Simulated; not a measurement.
(CdO)n/(YN)m (110) superlattices, rock salt type

Atoms and period relaxed at a fixed in-plane lattice; gaps on the mesh and listed points. Materials are held in the type named, stable or not.

Method: PBE (plane waves to 420 eV, PAW). No spin–orbit coupling; PBE gaps are too small against experiment.

```
n/m   in-plane lattice  period (Å)  PBE gap (eV)
----  ----------------  ----------  ------------
1/9                CdO       17.49          0.16
7/5                CdO       20.54          0.00
7/7                CdO       24.06          0.00
11/7                YN       30.14          0.00
16/2                YN         ___          0.00
```

Complete the blanks.


- 16/2, period (Å): 29.64
